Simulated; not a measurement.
Step 2 of the relaxation of Ge on the N site in wurtzite GaN, charge −1: positions (Å) and forces (eV/Å). Method: PBE, PAW (plane waves to 420 eV). 2×2×2 shifted k-points, no spin polarisation. The relaxation began from host sites, with small random moves. Other starts of this defect can end lower.

```
96
Lattice="9.6554 0.0000 0.0000 0.0000 11.1491 0.0000 0.0000 0.0000 10.4862" Properties=species:S:1:pos:R:3:forces:R:3 pbc="T T T"
Ga    -0.0362     1.8494     5.2220    0.2076    0.4068   -0.4502
Ga    -0.0328     3.8805     2.6489    0.8554    1.0801    0.8520
Ga     1.7458     0.8744     2.6979    1.1463   -1.0915    0.5268
Ga     1.6156     4.6525     5.2362   -0.0851   -0.0570    0.1124
Ge    -0.0095     1.8405     1.9780   -0.1715    0.1595   -0.4335
N     -0.0137     3.7750     4.6207    0.1471   -0.0594    0.6154
N      1.6070     0.9382     4.6630    0.5887   -0.5544    0.3740
N      1.6680     4.6833     1.9902   -0.2265    0.6699   -0.3773
Ga     0.0086     1.8850    10.2994   -0.2704   -0.2900   -1.1313
Ga    -0.0020     3.7258     7.8354   -0.1016    0.1822   -0.1644
Ga     1.6106     0.9231     7.8462    0.1123   -0.1776   -0.0467
Ga     1.6379     4.6758    10.4794   -0.5276   -0.5911    0.2611
N     -0.0095     1.8595     7.2044   -0.0035   -0.0076    0.0125
N     -0.0247     3.7591     9.7711    0.7099    0.4302   -0.3327
N      1.6056     0.8916     9.8014    0.8323    0.2038   -0.8029
N      1.6127     4.6453     7.2183    0.1613    0.1451   -0.1398
Ga     0.0040     7.4344     5.2419   -0.0332   -0.0731   -0.0173
Ga    -0.0367     9.3051     2.6356    0.3432    0.1291   -0.5388
Ga     1.6161     6.5179     2.6214    0.1479    0.1445   -0.0978
Ga     1.6076    10.2077     5.2476   -0.0118    0.2289    0.0602
N     -0.0023     7.4297     1.9712    0.0243    0.0709    0.1370
N     -0.0056     9.2864     4.5882    0.0004    0.0425    0.1794
N      1.6145     6.5115     4.5951    0.0140    0.0855    0.0744
N      1.6145    10.1811     1.9406    0.4457   -0.6012    1.1635
Ga     0.0014     7.4400    10.4882   -0.2039    0.0646   -0.0254
Ga     0.0050     9.2864     7.8641   -0.0123    0.1200    0.1222
Ga     1.6116     6.5025     7.8654   -0.0653    0.0036   -0.0689
Ga     1.5865    10.2280    10.5265    0.1187   -0.0009   -0.7490
N     -0.0053     7.4360     7.2163    0.1381   -0.1210   -0.0409
N     -0.0044     9.2912     9.8350    0.0022   -0.0901   -0.0075
N      1.6079     6.5112     9.8393    0.0695    0.1679   -0.1408
N      1.6079    10.2058     7.2101    0.0498   -0.0983    0.0086
Ga     3.2199     1.8635     5.2537   -0.0427   -0.0496    0.0230
Ga     3.2452     3.7396     2.6098   -0.4148   -0.7938    0.1411
Ga     4.8176     0.9117     2.6312   -0.2849    0.1060   -0.0636
Ga     4.8276     4.6511     5.2489   -0.0088   -0.0934    0.0065
N      3.2481     1.8338     1.9789    0.7837    0.5158   -0.2050
N      3.2286     3.7174     4.5982    0.0007    0.0699   -0.0541
N      4.8258     0.9211     4.6045   -0.0971   -0.0073    0.0435
N      4.8325     4.6453     1.9697    0.1395    0.2267   -0.0646
Ga     3.2448     1.8438    10.4650   -0.9052   -0.0139    0.4512
Ga     3.2173     3.7170     7.8569   -0.0436   -0.0426    0.0818
Ga     4.8311     0.9323     7.8654   -0.0721   -0.0533    0.0224
Ga     4.8371     4.6459    10.4820   -0.0852   -0.0270   -0.0270
N      3.2221     1.8628     7.2159    0.1052    0.0458    0.1178
N      3.2163     3.7142     9.8336    0.1630    0.0227    0.0425
N      4.8231     0.9337     9.8393    0.2266   -0.2390   -0.1761
N      4.8235     4.6454     7.2209    0.0731    0.0890    0.0035
Ga     3.2246     7.4332     5.2414   -0.0929   -0.0154   -0.0133
Ga     3.2255     9.2851     2.6240   -0.2478   -0.1524   -0.3217
Ga     4.8213     6.5003     2.6213    0.0403    0.0990   -0.1721
Ga     4.8257    10.2160     5.2401   -0.0059    0.0423    0.1074
N      3.2262     7.4363     1.9720    0.1323   -0.0411   -0.0012
N      3.2180     9.2859     4.5909    0.0418    0.0487    0.0749
N      4.8250     6.5002     4.5921    0.0970    0.0711    0.0877
N      4.8235    10.2084     1.9714    0.0534    0.0148    0.1130
Ga     3.2168     7.4389    10.4807    0.0181    0.1060    0.1714
Ga     3.2235     9.2907     7.8683   -0.1621    0.0558    0.0857
Ga     4.8304     6.5046     7.8704   -0.0475   -0.0182   -0.0387
Ga     4.8207    10.2201    10.4881    0.0528   -0.0377   -0.0617
N      3.2210     7.4342     7.2120    0.0174   -0.0589    0.0760
N      3.2213     9.2899     9.8386   -0.1544    0.0537   -0.0042
N      4.8210     6.5051     9.8412    0.0460   -0.0489   -0.0526
N      4.8241    10.2147     7.2186    0.0882    0.1055   -0.0664
Ga     6.4212     1.8609     5.2528    0.1271   -0.0868    0.0122
Ga     6.4316     3.7536     2.6347    0.2264   -0.6677   -0.2039
Ga     7.8672     0.8762     2.6706   -0.9138   -1.2061    0.2593
Ga     8.0428     4.6503     5.2470   -0.0288    0.1320    0.2462
N      6.3536     1.8504     1.9931   -0.3052    0.5729   -0.1546
N      6.4383     3.7235     4.6000   -0.0935   -0.0137    0.0148
N      8.0158     0.9012     4.6080   -0.5993   -0.0383    0.9860
N      8.0359     4.6676     1.9543   -0.8737    1.2093    0.2611
Ga     6.4172     1.8626    10.5191    0.5104   -0.1789   -0.2717
Ga     6.4339     3.7152     7.8716    0.0673    0.0366    0.0218
Ga     8.0361     0.9256     7.8514   -0.1418   -0.0992   -0.1206
Ga     8.0785     4.6403    10.5027   -0.4380    0.0753   -0.4181
N      6.4290     1.8645     7.2203   -0.0674    0.0690   -0.0981
N      6.4337     3.7188     9.8397    0.1554   -0.0499    0.1895
N      8.0159     0.8808     9.7870   -0.4556    0.7655   -0.4454
N      8.0332     4.6497     7.2199   -0.1240    0.0754   -0.1236
Ga     6.4357     7.4369     5.2469    0.0147   -0.1014   -0.0215
Ga     6.4299     9.2754     2.6195   -0.0941   -0.1423   -0.1648
Ga     8.0395     6.5245     2.6218   -0.1253   -0.0465   -0.1688
Ga     8.0384    10.2129     5.2442    0.0428    0.0021    0.1778
N      6.4280     7.4292     1.9666   -0.2075   -0.1276    0.1372
N      6.4360     9.2861     4.5993   -0.1234   -0.0433   -0.0575
N      8.0453     6.5069     4.5986   -0.0780    0.1341   -0.0349
N      8.0053    10.1593     1.9372   -0.3576   -0.1108    0.3352
Ga     6.4330     7.4351    10.4862    0.0953    0.0581   -0.0357
Ga     6.4406     9.2943     7.8628   -0.0265    0.0131    0.0437
Ga     8.0486     6.5063     7.8627   -0.0589   -0.1164    0.1263
Ga     8.0305    10.2377    10.4496    0.2371   -0.3303    0.4478
N      6.4348     7.4335     7.2220   -0.0076    0.0003   -0.0808
N      6.4336     9.2940     9.8307   -0.2328   -0.1541   -0.0543
N      8.0396     6.5064     9.8361    0.0819    0.0184    0.0431
N      8.0510    10.2143     7.2149   -0.0214   -0.1510   -0.1087
```

The cell's energy here lies 0.91 eV above the relaxed end, reached after 5 steps.
